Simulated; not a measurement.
Take InP in the zinc blende structure (space group F-43m, No. 216; a = 5.9070 Å) as the base.

Structures relaxed with DFT with r2SCAN, PAW potentials and a 500 eV plane-wave cutoff, spin-orbit coupling left out.

Base:

Simulated powder pattern, Cu Kα, λ = 1.54184 Å (kinematic, ideal powder, no thermal factors, no anomalous dispersion; the 14 strongest lines at most, above 2 %, up to 2θ = 90°):

```
2θ (°)  I/Imax (%)    hkl
------  ----------  -----
26.13          100  (111)
30.26           26  (200)
43.32           56  (220)
51.30           45  (311)
53.76          6.9  (222)
62.94          8.8  (400)
69.34           18  (331)
71.42          8.4  (420)
79.49           18  (422)
85.40           14  (511)
```

Modification: As replaces 50.0 % of the P, ordered in a cell of 8 atoms (starting symmetry Pmn2_1) and fully relaxed.

Starting cell:

```yaml
crystal:
  lattice:
    - [0.00000, -3.00491, -3.00491]
    - [-6.00982, 0.00000, 0.00000]
    - [0.00000, 6.00982, -6.00982]
  atoms:
    - { symbol: P, position: [0.50000, 0.25000, 0.00000] }
    - { symbol: P, position: [0.00000, 0.75000, 0.75000] }
    - { symbol: As, position: [0.50000, 0.25000, 0.50000] }
    - { symbol: As, position: [0.00000, 0.75000, 0.25000] }
    - { symbol: In, position: [0.00000, 0.00000, 0.00000] }
    - { symbol: In, position: [0.50000, 0.50000, 0.75000] }
    - { symbol: In, position: [0.00000, 0.00000, 0.50000] }
    - { symbol: In, position: [0.50000, 0.50000, 0.25000] }
```

After the change:

Simulated powder pattern, Cu Kα, λ = 1.54184 Å (kinematic, ideal powder, no thermal factors, no anomalous dispersion; the 14 strongest lines at most, above 2 %, up to 2θ = 90°):

```
2θ (°)  I/Imax (%)    hkl
------  ----------  -----
25.69          100  (101)
29.75           12  (120)
42.55           11  (040)
42.58           56  (200)
50.37           15  (141)
50.40           30  (221)
61.77          7.1  (240)
61.80          3.5  (004)
68.05           15  (301)
77.90          6.9  (162)
77.94           14  (322)
83.64          4.9  (261)
83.66          3.4  (341)
83.69          4.9  (303)
```

The indices refer to each structure's own conventional cell; one index is shown for lines that coincide. The space group is now Pmn2_1 (No. 31).

Each cell is one ordered arrangement of few atoms, which overstates ordering effects compared with a random alloy. Whether these cells are dynamically stable was not tested.
